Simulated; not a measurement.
Model: Si(100) 2x1 dimer surface, one row of 4 dimers, 5 layers, bottom layer H-capped and fixed, every top atom capped by H; cell 7.7 x 15.3 Å; two neighbouring H replaced by OH; about 5 Å thick over the host's atoms, 24 atoms held; the lower dihydride is canted and the layers over it are shifted sideways by a few tenths of an Å, alike in all states. Computed with PBE-D3(BJ) (plane waves to 420 eV, PAW). k mesh 2 x 1 x 1. The slab states were run without spin polarisation. No spin-orbit coupling. Results hold for this slab, coverage and mesh. All energies are electronic energies at 0 K, without vibrations. Each state was relaxed from one prepared geometry.

One SnCl4 a cell is brought to Si(100)-2x1:H with two OH. Relaxed result near the molecule:

```
atom    x (Å)   y (Å)   z (Å)
------  -----  ------  ------
H(30)   8.805   4.419   9.016
H(31)   4.562   4.385   9.020
H(60)   8.810  12.141   9.008
H(61)   4.588  12.164   9.020
O(62)   4.262   8.305   9.228
H(63)   3.350   8.358   9.632
O(64)   9.250   8.379   9.228
H(65)   8.578   8.983   9.607
Sn(a0)  5.861   8.198  10.849
Cl(a1)  6.580   6.279   9.705
Cl(a2)  7.502   8.198  12.549
Cl(a3)  3.952   8.250  12.201
Cl(a4)  6.677  10.159   9.762
```

Problem. What is the adsorption energy against the free SnCl4 and the slab before, and how much of it is dispersion?

Solution. -0.80 eV (negative: bound); the D3 term gives -0.75 eV of it. Bonds to the surface: O(62)-Sn(a0) 2.28 Å.
